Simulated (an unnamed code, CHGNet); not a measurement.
For ZrSiO₄ (I4₁/amd, No. 141), the machine-learned potential CHGNet 0.3.0 (trained on PBE and PBE+U data) gives:

* **lattice constant a**: 6.706 Å
* **lattice parameter c**: 6.042 Å

Q: What does r²SCAN (unnamed code, plane waves, PAW) give for the same quantities?

A: 
- lattice constant a: 6.623 Å (decreases by 1.2 %)
- lattice parameter c: 5.989 Å (decreases by 0.9 %)

Changes are worked out from the printed values.

Unless a cell is named, each level is at its own relaxed cell (CHGNet 0.3.0 11.32, r²SCAN 10.95 Å³/atom).

The unnamed code's density-functional and Hartree–Fock values are scalar-relativistic unless marked +SOC, with PAW data made under PBE.
